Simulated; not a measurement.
NH3 on the 1x1 (111) surface of fcc Al, one in a 2x2 cell, energies for each (28.3 Å²). Energies are against NH3(g), without zero-point or thermal terms; each row is named by its start.

Method: PBE (plane waves to 420 eV, PAW).

Model: 20-atom slab, 7.0 Å thick at the start under the adsorbate (thin: gaps and levels are the slab's own), 6x6x1 mesh, Fermi-Dirac 0.1 eV, dipole correction, 8 atoms held, the rest relaxed; each run with such symmetry as its start has; no spin, no spin-orbit, no U, no dispersion correction.

A negative adsorption energy means that the adsorbate is more stable on the surface than in its reference. Starts that drift may end in the same place. Heights count from the host atoms within 0.3 Å of the top one.

```tsv
starting site	E_ads (eV)	height (Å)	nearest host atom (Å)	bonded to	Δ work function (eV)	lateral drift (Å)
top Al	-0.45	2.29	Al 2.13	Al	-1.92	0.0
hollow Al-Al-Al over Al at depth 2.3 Å	-0.01	3.24	Al 3.64	none within bonding distance	-1.58	0.0
hollow Al-Al-Al over Al at depth 4.6 Å	-0.01	3.34	Al 3.73	none within bonding distance	-1.58	0.0
bridge Al-Al (span 2.9 Å)	-0.45	2.29	Al 2.13	Al	-1.92	1.4
```
